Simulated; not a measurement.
**WS2, response to strain**

Take WS$_{2}$ (space group P6_3/mmc, No. 194; a = 3.1541 Å, c = 12.1408 Å; layered, stacked along the Cartesian z axis) as the base. Axes: x lies along a and z along c of the hexagonal cell.

Each strain is applied to the cell with all other cell strains held at zero, and any free atomic positions relax.

Level of theory: DFT with PBE-D3(BJ), PAW potentials and a 420 eV plane-wave cutoff, spin-orbit coupling left out.

Notes on the quantities. pressure: mean of the normal stresses, compression positive.

```csv
change,smallest direct gap,pressure,electron mass,gap character
base,1.83 eV,0.0 kbar,–,–
uniaxial strain ε_xx = −3.00 %,(withheld),(withheld),"0.48 mₑ along x, 0.52 mₑ along y, 0.42 mₑ along z (off the special points)","indirect, Γ → k = (1/3, -0.167, 0) in the run's primitive reciprocal basis"
uniaxial strain ε_xx = −2.40 %,2.00 eV,27.3 kbar,"0.47 mₑ along x, 0.51 mₑ along y, 0.43 mₑ along z (off the special points)","indirect, Γ → Σ₀–Γ (44 % along)"
uniaxial strain ε_xx = −1.80 %,1.95 eV,19.9 kbar,"0.48 mₑ along x, 0.51 mₑ along y, 0.44 mₑ along z (off the special points)","indirect, Γ → Σ₀–Γ (44 % along)"
uniaxial strain ε_xx = −1.20 %,1.91 eV,13.1 kbar,"0.44 mₑ along z, 0.52 mₑ across (off the special points)","indirect, Γ → k = (1/3, -0.167, 0) in the run's primitive reciprocal basis"
uniaxial strain ε_xx = −0.60 %,1.87 eV,6.3 kbar,"0.44 mₑ along z, 0.53 mₑ across (off the special points)","indirect, Γ → k = (1/3, -0.167, 0) in the run's primitive reciprocal basis"
```

### Question
What belongs in the blanks?

### Answer

- uniaxial strain ε_xx = −3.00 %, smallest direct gap: 2.04 eV
- uniaxial strain ε_xx = −3.00 %, pressure: 34.9 kbar

With W present, leaving out spin-orbit coupling can change the band edges. Masses are band curvatures over ±0.01 Å⁻¹ around the edge. Stability against distortions was not tested. k-point labels follow each cell's own Brillouin zone. The conduction-band minimum is located only on sampled k-points, so its switching back and forth between two labels is no trend with strain.
